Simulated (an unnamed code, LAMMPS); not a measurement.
## Random Si-Ge alloy, 4x4x4 cubic cells, lattice parameter by Vegard's rule

Cell 22.99 × 22.99 × 22.99 Å, Si23Ge489, 512 atoms. Prepared with Tersoff's 1989 multicomponent potential (SiCGe.tersoff) (LAMMPS): minimisation in a fixed cell, which this potential finds stretched (pressure -3.6 GPa). 

That structure was relaxed on with PBE, support functions at accuracy medium on the grid of 370 eV in the unnamed code. Basis: localised support functions (accuracy medium) on a full density matrix. k-points: zone centre alone; occupations: Fermi-Dirac, 0.020 eV; spin polarisation not allowed. No spin-orbit coupling.

Q: What does DFT change in the classical structure?

A: The energy falls by 0.1 meV an atom over 2 steps; atoms move by 0.008 Å root mean square, 0.02 Å at most.
```csv
quantity,classical minimum,after DFT steps
4-fold atoms (%),100.0,100.0
spread of bond angles (°),0.4,0.5
```
